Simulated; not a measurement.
**CeO2, thickness series**

Start from CeO2 in the fluorite structure (space group Fm-3m, No. 225; a = 5.4643 Å). Axes: x, y, z lie along the cube axes.

Free-standing slabs (3 atom(s) a layer) normal to [111] with 15 Å of vacuum; in-plane cell held at bulk.

Calculations: PBE, PAW, 420 eV (no SOC).

```json
[
 {"change": "base", "change of the spacing d23 from its bulk value of 0.789 Å": "–", "smallest direct gap": "1.97 eV", "change of the spacing d12 from its bulk value of 0.789 Å": "–"},
 {"change": "1 layer", "change of the spacing d23 from its bulk value of 0.789 Å": "–", "smallest direct gap": "1.85 eV", "change of the spacing d12 from its bulk value of 0.789 Å": "+0.3 %"},
 {"change": "2 layers", "change of the spacing d23 from its bulk value of 0.789 Å": "___", "smallest direct gap": "___", "change of the spacing d12 from its bulk value of 0.789 Å": "___"},
 {"change": "3 layers", "change of the spacing d23 from its bulk value of 0.789 Å": "+0.5 %", "smallest direct gap": "1.90 eV", "change of the spacing d12 from its bulk value of 0.789 Å": "-2.8 %"},
 {"change": "4 layers", "change of the spacing d23 from its bulk value of 0.789 Å": "+0.6 %", "smallest direct gap": "1.90 eV", "change of the spacing d12 from its bulk value of 0.789 Å": "-2.8 %"},
 {"change": "5 layers", "change of the spacing d23 from its bulk value of 0.789 Å": "+0.6 %", "smallest direct gap": "1.90 eV", "change of the spacing d12 from its bulk value of 0.789 Å": "-2.8 %"},
 {"change": "6 layers", "change of the spacing d23 from its bulk value of 0.789 Å": "+0.6 %", "smallest direct gap": "1.90 eV", "change of the spacing d12 from its bulk value of 0.789 Å": "-2.8 %"}
]
```

Question: What belongs in the blanks?

Answer: 
- 2 layers, change of the spacing d23 from its bulk value of 0.789 Å: +2.4 %
- 2 layers, smallest direct gap: 1.86 eV
- 2 layers, change of the spacing d12 from its bulk value of 0.789 Å: -3.1 %

Stability against distortions was not tested. Starting moments died away, wholly or in part, for the base; another magnetic solution may exist. The final runs are not spin-polarised.
